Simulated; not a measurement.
# What Te → Sn does to TiTe2

Take TiTe₂ in the CdI2 type structure (space group P-3m1, No. 164; a = 3.697 Å, c = 6.384 Å; layered, stacked along the Cartesian z axis) as the base.

Perturbation: every Te is replaced by Sn; the structure is relaxed again.

Method: PBE-D3(BJ), PAW, cutoff 420 eV, scalar-relativistic without spin-orbit coupling. Γ-centred 17×17×7 mesh, Fermi–Dirac width 0.05 eV, for the changed cell.

The volume per atom shrinks by 3.92 Å³, from 25.19 Å³ to 21.27 Å³ and the density grows by 0.76 g/cm³ to 7.42 g/cm³. The lattice parameter a shrinks by 0.474 Å, from 3.697 Å to 3.223 Å and the c/a ratio goes up by 0.475 to 2.202. The space group remains P-3m1 (No. 164) and the band gap stays zero.

No phonon test of stability was made. As relaxed here, TiSn2 is a hypothetical phase, not in the database extracts checked. All final runs are without spin polarisation. TiSn2 changed shape or symmetry markedly on relaxing and may have left the parent's structure type. The density of states at the Fermi level is similar in the two, 0.48 states/eV per atom in TiTe2 and 0.54 in TiSn2.
